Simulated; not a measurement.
# AlP: response to strain

Consider AlP in the zinc blende structure (space group F-43m, No. 216; a = 5.508 Å). Axes: x, y, z lie along the cube axes.

Strains are applied to the cell and any free atomic positions relax.

The values are results of PBE (plane waves to 420 eV, PAW, no SOC), not measurements.

Candidates:
(a) uniaxial strain ε_xx = −5.34 %
(b) uniaxial strain ε_yy = −2.10 %
(c) strain tensor (xx, yy, zz, yz, xz, xy) = (+0.85, +0.83, −1.17, +0.52, −0.42, −1.16) %
(d) strain tensor (xx, yy, zz, yz, xz, xy) = (+0.51, −1.18, +3.42, +0.27, +0.52, +0.84) %

For the base:

| Property | Result |
|---|---|
| Smallest direct gap | 3.09 eV |

Task: Order them by smallest direct gap, highest first.

Result: (a) uniaxial strain ε_xx = −5.34 % (3.37 eV), (b) uniaxial strain ε_yy = −2.10 % (3.20 eV), (c) strain tensor (xx, yy, zz, yz, xz, xy) = (+0.85, +0.83, −1.17, +0.52, −0.42, −1.16) % (2.93 eV), (d) strain tensor (xx, yy, zz, yz, xz, xy) = (+0.51, −1.18, +3.42, +0.27, +0.52, +0.84) % (2.69 eV)

Whether these cells are dynamically stable was not tested.

The program is a quantum-chemistry and plane-wave code.
